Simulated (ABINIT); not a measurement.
A self-consistent single point of YBrO (P4/nmm, 6 atoms in the cell) with ABINIT.

Level of theory: PBEsol, norm-conserving pseudopotentials (PseudoDojo nc-sr-04 PBEsol standard) (plane waves; ABINIT 10.0.3).

The change in words: lattice scaled by 0.98. Reference geometry:
```
YBrO
1.0
    3.81821     0.00000     0.00000
    0.00000     3.81821     0.00000
    0.00000     0.00000     8.59219
Y Br O
2 2 2
Direct
  0.00000   0.50000   0.13019
  0.50000   0.00000   0.86981
  0.00000   0.50000   0.67878
  0.50000   0.00000   0.32122
  0.00000   0.00000   0.00000
  0.50000   0.50000   0.00000
```

Reference input (self-consistent single point, DFT, PBEsol, plane waves, norm-conserving pseudopotentials (PseudoDojo nc-sr-04 PBEsol standard)): pseudos = [Y.upf, Br.upf, O.upf]; ecut = 42 Ha; ixc = -116133; occopt = 3; tsmear = 0.00183747 Ha; ngkpt = 7 7 3; nshiftk = 1; shiftk = 0 0 0; potentials = PseudoDojo nc-sr-04 PBEsol standard; nband = 31; kptopt = 1; nstep = 60. This run's input differs from it in these lines:

```diff
@@ -3,3 +3,3 @@
 pseudos "Y.upf, Br.upf, O.upf"
-acell 7.2153692966 7.2153692966 16.2368764621
+acell 7.0710622508 7.0710622508 15.9121383660
 rprim
@@ -13,8 +13,8 @@
 xcart
-         0.0000000000    3.6076846483    2.1138789466
-         3.6076846483    0.0000000000   14.1229975155
-         0.0000000000    3.6076846483   11.0212670050
-         3.6076846483    0.0000000000    5.2156094572
+         0.0000000000    3.5355311254    2.0716012939
+         3.5355311254    0.0000000000   13.8405370721
+         0.0000000000    3.5355311254   10.8008412800
+         3.5355311254    0.0000000000    5.1112970859
          0.0000000000    0.0000000000    0.0000000000
-         3.6076846483    3.6076846483    0.0000000000
+         3.5355311254    3.5355311254    0.0000000000
 ecut 42
```

Log, with long lists cut:

```
--- !BeginCycle
solver: {iscf: 7, nstep: 60, nline: 4, wfoptalg: 0, }
tolerances: {toldfe: 1.00E-09, }
...

     iter   Etot(hartree)      deltaE(h)  residm     vres2
 ETOT  1  -145.86554121175    -1.459E+02 6.077E-02 9.335E+03
 ETOT  2  -145.85747926415     8.062E-03 2.790E-02 2.299E+03
 ETOT  3  -146.40400684434    -5.465E-01 9.796E-03 1.386E+03
 ETOT  4  -146.45531335164    -5.131E-02 4.322E-03 3.155E+01
 ETOT  5  -146.45778471881    -2.471E-03 2.905E-03 6.632E+00
   [... 3 lines left out ...]
 ETOT  9  -146.45885069344    -6.824E-08 2.375E-04 1.814E-04
 ETOT 10  -146.45885070543    -1.200E-08 1.791E-04 1.903E-06
 ETOT 11  -146.45885070553    -9.433E-11 1.498E-04 1.931E-08
 ETOT 12  -146.45885070553    -1.165E-12 1.683E-04 1.252E-08
 At SCF step   12, etot is converged :
  for the second time, diff in etot=  1.165E-12 < toldfe=  1.000E-09

 Cartesian components of stress tensor (hartree/bohr^3)
  sigma(1 1)= -1.91000834E-04  sigma(3 2)=  0.00000000E+00
  sigma(2 2)= -1.91000834E-04  sigma(3 1)=  0.00000000E+00
  sigma(3 3)= -1.53269739E-04  sigma(2 1)=  0.00000000E+00

 ----iterations are completed or convergence reached----

 reduced coordinates (array xred) for    6 atoms
       0.000000000000      0.500000000000      0.130190000002
       0.500000000000      0.000000000000      0.869809999998
       0.000000000000      0.500000000000      0.678779999999
       0.500000000000      0.000000000000      0.321220000001
       0.000000000000      0.000000000000     -0.000000000000
       0.500000000000      0.500000000000     -0.000000000000
   [... lines left out ...]
 Fermi (or HOMO) energy (eV) =   6.97696   Average Vxc (eV)= -10.10941
   [... lines left out ...]
total_energy        : -1.46458850705530E+02
total_energy_eV     : -3.98534800624262E+03
band_energy         : -1.32734339597324E+01
...

-Cartesian components of stress tensor (GPa)         [Pressure=  5.2494E+00 GPa]
- sigma(1 1)= -5.61943759E+00  sigma(3 2)=  0.00000000E+00
- sigma(2 2)= -5.61943759E+00  sigma(3 1)=  0.00000000E+00
- sigma(3 3)= -4.50935064E+00  sigma(2 1)=  0.00000000E+00

 Calculation completed.
```

The run converged in 12 iterations. Against the reference run the free energy goes up by 16.3 meV/atom, the pressure goes from -0.72 to 5.25 GPa, the largest force goes from 0.022 to 0.912 eV/Å and the gap on the mesh goes from 4.445 to 4.545 eV.

The starting cell comes from a database of computed structures (which also holds hypothetical and non-ambient phases and stackings), without a prior relaxation at this level. Its lattice was rescaled by a random factor within 2.5 % of one. For this run, on top of that: lattice scaled by 0.98. With a pressure of about 5 GPa the cell is away from its equilibrium volume at this level.

Cost on one core of a shared machine: roughly 3 min.
